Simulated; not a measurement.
**A constructed model of the (111) surface of fcc Ni, ferromagnetic, from a spin-polarised start, a layer of Cr in place of the second plane (bottom of the slab: a bare face, its two planes held)**

These are PBE (plane waves to 420 eV, PAW) values and carry that method's errors.

Slab: 6 atoms, 10.3 Å thick at the start (thin: gaps and levels are the slab's own); k 17x17x1, smearing 0.1 eV, dipole-corrected; 2 atoms held, the rest relaxed; symmetry of the start imposed; spin-polarised; the Cr moment, started against those of Ni, was not kept and ended near zero (0.07 μB), and this state is not shown to be the lowest; orders that need a larger cell were not tried, no spin-orbit, no U. It is one candidate, not shown to be the stable structure of the face.

work function of the top face: 4.62 eV
energy released by relaxation: 0.060 eV
magnetic moment of the cell: 2.36 μB
cost: around 5 core-minutes (rough)
